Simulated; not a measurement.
Base system: CsSnBr3 in the cubic perovskite structure (space group Pm-3m, No. 221; a = 5.764 Å). Axes: x, y, z lie along the cube axes.

Now apply this change: strain tensor (xx, yy, zz, yz, xz, xy) = (−0.10, −0.57, +0.27, +0.16, −1.20, −1.11) %, atoms relaxed at fixed cell.

Levels (PAW): PBEsol (420 eV, without spin-orbit coupling); HSE06 (420 eV, scalar-relativistic without spin-orbit coupling).

The geometry is relaxed with PBEsol.

- PBEsol lowest conduction level above the VBM at special points = R 0.14 eV; U 0.75 eV; V 0.75 eV; Γ 1.86 eV

Q: How does going to HSE06 change the lowest conduction level above the VBM at special points?

A: The lowest conduction level above the VBM at special points goes from R 0.14 eV; U 0.75 eV; V 0.75 eV; Γ 1.86 eV to R 0.61 eV; U 1.23 eV; V 1.23 eV; Γ 2.49 eV.

Higher levels are single points at the geometry relaxed with the first level. HSE06 gaps are upper bounds (no full band path). No symmetry-breaking start was tried, so stability is untested. k-point labels follow each cell's own Brillouin zone.
